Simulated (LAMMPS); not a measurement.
Chemical order in Si (diamond structure) with 90 % of Si sites Ge, bulk, by atom swaps with MD.

All values are model results, not measurements: classical MD, pair style tersoff, file SiCGe.tersoff (SiCGe.tersoff-Si(D)-Ge), run in LAMMPS.

| T (K) | Warren-Cowley parameter Ge-Si, first shell (negative: neighbours more often than at random; error set to 0.002 at least) | energy change |
|---|---|---|
| 250 | ? | 0 meV/atom |
| 380 | 0.009 ± 0.006 | 0 meV/atom |
| 630 | 0.001 ± 0.007 | 0 meV/atom |
| 880 | 0.007 ± 0.005 | 1 meV/atom |

Task: Complete the blanks.

Result: 
- 250, Warren-Cowley parameter Ge-Si, first shell (negative: neighbours more often than at random; error set to 0.002 at least): -0.007 ± 0.006. This is zero within the statistical scatter, as at the other temperatures: the model shows no resolved chemical order, and the sign carries no meaning.
